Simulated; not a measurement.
Mo on the Se site (Mo_Se) in monolayer 1H MoSe2 (start: the Se site; 48-site cell, 3×3×1 Γ-centred sampling), charge 0. Level of theory: PBE, PAW (plane waves to 420 eV).

| Quantity | Result |
|---|---|
| total energy of the defect cell | -253821.5111 eV |
| total energy of the perfect cell | -254339.6276 eV |
| μ(Mo) in bcc Mo, atoms added +1 | -4956.0204 eV |
| μ(Se) in trigonal Se, atoms added −1 | -5469.0792 eV |
| Δμ(Mo), Mo-rich | 0.000 eV |
| Δμ(Se), Mo-rich | -1.024 eV |

### Question
Work out the formation energy.

### Answer
E_f = E(defect) − E(perfect) − Σ n μ = 518.117 − (514.083) = 4.03 eV.
